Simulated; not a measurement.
Consider NiBr2 in the CdCl2 type structure (space group R-3m, No. 166; a = 3.569 Å, c = 17.391 Å (hexagonal axes); ferromagnetic; layered, stacked along the Cartesian z axis).

Structures relaxed with Kohn–Sham DFT with the PBEsol-D3(BJ) functional, run with PAW and 420 eV plane waves, no SOC.

Base:

Simulated powder pattern, Cu Kα, λ = 1.54184 Å (kinematic, ideal powder, no thermal factors, no anomalous dispersion; the 8 strongest lines at most, above 2 %, up to 2θ = 90°):

| 2θ (°) | I/Imax (%) | hkl |
|---|---|---|
| 15.28 | 32 | (003) |
| 30.70 | 28 | (012) |
| 35.64 | 100 | (104) |
| 51.19 | 35 | (110) |
| 51.39 | 33 | (018) |
| 63.93 | 17 | (024) |
| 86.20 | 15 | (214) |
| 86.51 | 14 | (1 1 12) |

The change: an isotropic linear strain of −3.29 %, atoms relaxed at fixed cell.

Task: Predict the new powder pattern.

Result: 
Simulated powder pattern, Cu Kα, λ = 1.54184 Å (kinematic, ideal powder, no thermal factors, no anomalous dispersion; the 8 strongest lines at most, above 2 %, up to 2θ = 90°):

```csv
2θ (°),d (Å),I/Imax (%),hkl
15.81,5.606,23,(003)
30.37,2.943,14,(101)
31.77,2.817,28,(012)
36.89,2.436,100,(104)
53.06,1.726,34,(110)
53.27,1.720,34,(018)
66.38,1.408,17,(024)
89.90,1.091,15,(214)
```

The indices refer to the base's conventional cell; one index is shown for lines that coincide.

Stability against distortions was not tested. No Hubbard U is applied and the magnetic state is the run's own (NiBr2 ferromagnetic); small cells can't hold the antiferromagnetic order that many such compounds have, so gaps and moments can be off.
